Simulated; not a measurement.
Consider ZrN in the rock salt structure (space group Fm-3m, No. 225; a = 4.5531 Å; relaxed with 0.1 eV smearing). Axes: x, y, z lie along the cube axes.

All numbers come from Kohn–Sham DFT with the PBEsol functional, run with PAW and 420 eV plane waves, scalar-relativistic without spin-orbit coupling, earlier PAW set.

A first run, uniaxial strain ε_yy = +2.16 %, gives secant values C11 ≈ 510 GPa and C12 ≈ 110 GPa from its stress. A second run applies biaxial strain +0.84 %, plane normal [001], relaxed out of plane.

Problem. What does linear elasticity predict for −ε⊥/ε∥ in the second run, and what does the run give?

Solution. Linear elasticity: 2 C12/C11 = 0.43. The run gives 0.38; part of the difference comes from the rounding of C11 and C12 above, the rest mainly from nonlinear terms at these strains.

Stability against distortions was not tested. The final runs are not spin-polarised.
